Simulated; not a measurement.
**LaCo2B2, response to strain**

Start from LaCo2B2 (space group I4/mmm, No. 139; a = 3.5579 Å, c = 10.1305 Å; non-magnetic). Axes: x, y, z lie along a, b, c of the conventional cell.

Strains are applied to the cell and any free atomic positions relax; under biaxial strain the out-of-plane vector relaxes too.

Calculations: PBEsol, no spin-orbit coupling.

Candidates:
(a) isotropic strain −1.47 %
(b) uniaxial strain ε_zz = +3.87 %
(c) biaxial strain −1.84 %, plane normal [001], relaxed out of plane

Notes on the quantities. energy relative to the base: free energy F.

Problem. Order them by energy relative to the base, lowest first.

Solution. (c) biaxial strain −1.84 %, plane normal [001], relaxed out of plane (+8.9 meV/atom), (b) uniaxial strain ε_zz = +3.87 % (+11 meV/atom), (a) isotropic strain −1.47 % (+12 meV/atom)

Without a gap, meshes like the base's 16×16×16 leave anisotropic stresses uncertain by several tenths of a GPa, and small strain energies with them. No phonon test of stability was made. Seeded moments were not kept for the base. All final runs are without spin polarisation. An odd electron count without spin: LaCo2B2.
